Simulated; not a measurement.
## One structure in several materials: (10-10) film, 8 layers, bare

Computed with PBE (plane waves to 420 eV, PAW).

Model cells with vacuum, each cut from its own PBE crystal and relaxed in the symmetry of the start; in-plane lattice held, smallest surface cell. Spin was allowed only where a name says so.

Scalar-relativistic, no spin-orbit coupling.

```csv
material,gap (eV)
"SiC (wurtzite, 2H)",1.56
"BN (wurtzite, the less common polytype)",3.82
GaN (wurtzite),(withheld)
AlN (wurtzite),(withheld)
```

### Question
Complete the blanks.

### Answer

- GaN (wurtzite), gap (eV): 1.54
- AlN (wurtzite), gap (eV): 2.75
